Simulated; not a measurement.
**CsPbI3: pressure series**

The parent structure is CsPbI₃ in the cubic perovskite structure (space group Pm-3m, No. 221; a = 6.390 Å).

Cell and atoms are relaxed at each pressure.

Levels (PAW): PBE (420 eV, no spin-orbit coupling); r2SCAN (500 eV, without spin-orbit coupling).

The base cell above is that of PBE; each level relaxes its own structures.

| case | volume per atom, PBE | volume per atom, r2SCAN |
|---|---|---|
| pressure −2 GPa | 66.16 Å³ | … |
| pressure −1 GPa | 56.71 Å³ | 54.51 Å³ |
| pressure 3 GPa | 45.14 Å³ | 44.52 Å³ |
| pressure 7 GPa | 40.23 Å³ | … |
| pressure 15 GPa | 34.95 Å³ | … |
| pressure 30 GPa | 29.91 Å³ | 29.99 Å³ |
| pressure 50 GPa | 26.32 Å³ | 26.45 Å³ |
| pressure 75 GPa | 23.62 Å³ | … |
| pressure 100 GPa | 21.79 Å³ | 21.95 Å³ |

**Question.** Some entries are withheld; estimate them.

**Answer.** 
- pressure −2 GPa, volume per atom, r2SCAN: 61.26 Å³
- pressure 7 GPa, volume per atom, r2SCAN: 39.95 Å³
- pressure 15 GPa, volume per atom, r2SCAN: 34.89 Å³
- pressure 75 GPa, volume per atom, r2SCAN: 23.77 Å³

The two levels differ by at most about 4.90 Å³. They put the cases in the same order.

The mesh was chosen for an insulator and is coarse for the gapless case. Load acts through the strain it causes; cell and atoms are relaxed under it. Stability against distortions was not tested. No other phases were tried under pressure. All final runs are without spin polarisation. Many cubic perovskites are stable only at high temperature; tilts and polar distortions were not tested. This is not the structure that CsPbI3 has at room temperature and ambient pressure.
